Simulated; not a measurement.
Starting structure for the (210) surface of zinc-blende GaN (a metastable polymorph) in its 1x1 cell (cut with top plane Ga, bottom plane Ga), relaxed from an ideal cut (the real face may reconstruct), outermost plane spacing 0.51 Å in the ideal cut (one of several cuts of this face), with 1 Ga a cell over the bulk's ratio.

```xyz
23
Lattice="4.5486 0.0000 0.0000 -2.2743 5.0855 0.0000 0.0000 0.0000 27.5000" Properties=species:S:1:pos:R:3 pbc="T T T"
Ga     0.0000     3.0513     8.1560
N      1.1371     4.5769     8.6645
Ga     2.2743     1.0171     9.1731
N     -1.1371     2.5427     9.6816
Ga     2.2743     4.0684    10.1902
N      1.1371     0.5085    10.6987
Ga     0.0000     2.0342    11.2073
N      1.1371     3.5598    11.7158
Ga     2.2743     0.0000    12.2244
N      3.4114     1.5256    12.7329
Ga     2.2743     3.0513    13.2415
N     -1.1371     4.5769    13.7500
Ga     0.0000     1.0171    14.2585
N      1.1371     2.5427    14.7671
Ga     0.0000     4.0684    15.2756
N      3.4114     0.5085    15.7842
Ga     2.2743     2.0342    16.2927
N     -1.1371     3.5598    16.8013
Ga     0.0000     0.0000    17.3098
N      1.1371     1.5256    17.8184
Ga     0.0000     3.0513    18.3269
N      1.1371     4.5769    18.8355
Ga     2.2743     1.0171    19.3440
```

Computed with PBE (plane waves to 420 eV, PAW).

Slab: 23 atoms, Ga12N11, 11.2 Å thick at the start; k 6x5x1, smearing 0.025 eV, dipole-corrected; all atoms relaxed; no symmetry held; spin-polarised from one start with parallel moments (other orders not tried), no spin-orbit, no U.

Q: Which atoms move most when this structure relaxes, how far, and what energy is gained?

A: the energy falls by 1.01 eV; 2 Ga–Ga bonds formed. The run ends with a moment of 1.0 μB a cell, a value that depends on the mesh. Moves over a fifth of the largest (Å, atoms counted from 1):

```
atom    Δx     Δy     Δz
----  ----  -----  -----
Ga1   0.37  -0.23   0.28
Ga23  0.37   0.23  -0.28
```

Path of the relaxation:

```tsv
step	E − E_final (eV)
1	1.006
2	0.409
3	0.118
4	0.045
5	0.025
6	0.003
7	0.000
8	0.000
```
